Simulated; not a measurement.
# What biaxial strain −2.00 %, plane normal [001], relaxed out of plane does to Mg2Sn

The reference is Mg2Sn (space group Fm-3m, No. 225; a = 6.747 Å; relaxed with 0.1 eV smearing). Axes: x, y, z lie along the cube axes.

One thing is altered: compressive biaxial strain of 2.00 % in the plane normal to [001], as in epitaxy on a mismatched substrate; the out-of-plane cell vector and the atoms relax.

Method: PBEsol, no SOC. Γ-centred 15×15×15 mesh, Fermi–Dirac width 0.1 eV.

```tsv
quantity	base	changed	shift
volume per atom	25.60 Å³	24.94 Å³	-0.66 Å³
space group	Fm-3m (No. 225)	I4/mmm (No. 139)	–
shortest interatomic distance	2.922 Å	2.897 Å	-0.0244 Å
energy relative to the base (free energy F)	0 meV/atom	+5.6 meV/atom	+5.6 meV/atom
pressure (mean of the normal stresses, compression positive)	0.0 GPa	1.2 GPa	+1.2 GPa
band gap	zero	zero	–
out-of-plane strain	–	+1.45 %	–
ratio −ε⊥/ε∥	–	0.72	–
mean in-plane stress (compression positive)	–	+1.8 GPa	–
```

Final structure (turned so that z lies along the plane normal):

```
Mg2Sn
1.0
    4.67552     0.00000     0.00000
    0.00000     4.67552     0.00000
    2.33776    -2.33776     3.42246
Mg Sn
2 1
Direct
  0.75000   0.75000   0.50000
  0.25000   0.25000   0.50000
  0.00000   0.00000   0.00000
```

Cost of the whole job for the changed cell (relaxation, final SCF and bands): very roughly 100 core-seconds.

Stability against distortions was not tested.
